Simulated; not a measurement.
Input:

```
Ca3SnO
1.0
    4.77414     0.00000     0.00000
    0.00000     4.77414     0.00000
    0.00000     0.00000     4.77414
Ca Sn O
3 1 1
Cartesian
  2.38707   0.00000   2.38707
  0.00000   2.38707   2.38707
  2.38707   2.38707   0.00000
  0.00000   0.00000   0.00000
  2.38707   2.38707   2.38707
```

These are PBEsol, rigid bands (plane waves, PAW, scalar-relativistic) values and carry that method's errors. Geometry: cell and atoms relaxed with PBEsol.

**Question.** Is this a good metal at this level?

**Answer.** No gap shows at this level, but r2SCAN opens one on the same cell, so the missing gap may be the functional's error (that test had no spin-orbit coupling). N(E_F) = 0.038 states/eV a cell at 300 K and the Drude plasma energy along the best axis is 0.47 eV, against 9 to 13 eV for Cu, Ag and Al at such levels.

Spin-orbit coupling is left out; it can open or close a small gap.

Formula and space group known from diffraction (Crystallography Open Database), not checked to be the room-temperature form: Ca3SnO (Pm-3m).
